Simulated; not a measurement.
Surface: alpha-Al2O3(0001), fully hydroxylated, (sqrt3 x sqrt3)R30 cell, 3 oxygen layers, lowest OH layer fixed; cell 8.3 x 8.3 Å at 120°; about 4 Å thick over its heavy atoms, 18 atoms held. All values below come from PBE-D3(BJ) (plane waves to 420 eV, PAW). k mesh 1 x 1 x 1. The slab states were run without spin polarisation. Results hold for this slab, coverage and mesh. No zero-point or entropy terms are included. Relaxed states are local minima reached from one prepared geometry each.

One H2O a cell is brought to the surface left by an earlier step (SiH4 exchanges a ligand with a surface O-H group and H2 forms), after H2 has left. Relaxed result near the molecule:

```csv
atom,x (Å),y (Å),z (Å)
O(0),-6.410,5.436,6.154
O(1),-1.663,2.807,6.195
O(2),-4.114,6.956,6.196
O(3),-3.907,4.226,6.281
O(4),0.844,4.161,6.127
O(6),-1.589,5.423,6.184
O(7),-4.015,1.279,6.178
O(8),-6.464,2.798,6.203
Al(10),-4.791,5.539,5.295
H(48),-6.306,5.153,7.076
H(49),-0.688,2.769,6.073
H(50),-3.142,6.963,6.283
H(52),1.122,4.219,7.051
H(53),-1.373,0.340,7.089
H(54),-1.454,5.039,7.070
H(55),-4.551,2.091,6.173
H(56),-6.889,2.865,7.069
Si(a0),-3.993,4.163,7.918
H(a2),-5.414,4.363,8.374
H(a3),-3.568,2.837,8.447
H(a4),-3.200,5.235,8.592
O(b0),-0.689,3.829,8.571
H(b1),-1.142,3.264,7.897
H(b2),-1.265,3.808,9.350
```

Task: What is the adsorption energy against the free H2O and the slab before, and how much of it is dispersion?

Result: -0.39 eV (negative: bound); the D3 term gives -0.19 eV of it. Hydrogen-bond contacts: H(b1)...O(1) 1.84 Å, O(b0)...H(54) 2.07 Å (weak).
